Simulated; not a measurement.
Input:

```
CELL_PARAMETERS angstrom
      0.00000     1.93563     1.93563
      1.84350     0.00000     1.93563
      1.84350     1.93563     0.00000
ATOMIC_POSITIONS crystal
  Ir 0.00000 0.00000 0.00000
```

No spin polarisation.

A single point on Ir with a change (uniaxial strain ε_xx = −4.76 %), the other cell strains held at zero. The lattice was relaxed with PBE before the strain, not after it.

Level of theory: r2SCAN, without spin-orbit coupling, earlier PAW set. k-mesh 29×29×29 (Γ-centred); smearing 0.1 eV (Fermi–Dirac).

**Question.** Predict the pressure and band gap.

**Answer.** 
- Pressure = 12.2 GPa
- Band gap = zero

The pressure is the mean over the three axes and comes mostly from the fixed strain. Whether these cells are dynamically stable was not tested. The final runs are not spin-polarised. The cell was made from Ir in the fcc (Cu type) structure (space group Fm-3m, No. 225) by this change: uniaxial strain ε_xx = −4.76 %.
